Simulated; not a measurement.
# How far PBE and r2SCAN part for KNbO3

Base system: KNbO3 (space group P4mm, No. 99; a = 3.993 Å, c = 4.223 Å).

(Cell as relaxed with PBE.)

Levels (PAW): PBE (420 eV, no spin-orbit coupling); r2SCAN (500 eV, without spin-orbit coupling).

Each level relaxes its own structure.

| quantity | PBE | r2SCAN |
|---|---|---|
| volume per atom | 13.46 Å³ | ? |
| lattice parameter a | 3.993 Å | ? |
| lattice parameter c | 4.223 Å | ? |

Task: What does r2SCAN give?

Result: 
- volume per atom, r2SCAN: 12.98 Å³
- lattice parameter a, r2SCAN: 3.975 Å
- lattice parameter c, r2SCAN: 4.108 Å

PBE's volume per atom lies 0.48 Å³ above r2SCAN's (3.7 %); PBE's lattice parameter a lies 0.0173 Å above r2SCAN's (0.4 %); PBE's lattice parameter c lies 0.115 Å above r2SCAN's (2.8 %). Neither level is exact; r2SCAN is the comparison here, not a measurement.

Whether these cells are dynamically stable was not tested. This is not the structure that KNbO3 has at room temperature and ambient pressure.
